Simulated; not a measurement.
# A computed series for WC: element substitutions

Take WC (space group P-6m2, No. 187; a = 2.8987 Å, c = 2.8280 Å) as the base.

Each row replaces one element on all its sites; cell and atoms are relaxed.

Computed with an electronic-structure code, PBEsol, PAW, cutoff 420 eV, spin-orbit coupling left out, earlier PAW set.

```
case    shortest interatomic distance  c/a ratio
------  -----------------------------  ---------
base                       4.140 bohr      0.976
W → Ta                     4.263 bohr      0.945
C → Si                     4.741 bohr          ?
C → Pb                     5.455 bohr      1.403
C → Ir                     4.947 bohr          ?
```

### Question
Some entries are withheld; estimate them.

### Answer

- C → Si, c/a ratio: 1.130
- C → Ir, c/a ratio: 0.696

No phonon test of stability was made. As relaxed here, WSi and PbW are hypothetical phases, not in the database extracts checked. For TaC and IrW in this form, whether it has been made was not checked. The final runs are not spin-polarised. An odd electron count without spin: TaC and IrW. PbW and IrW kept space group P-6m2 on relaxing, but their c/a ratios moved far from the parent's, so their bonding may differ from that in WC.
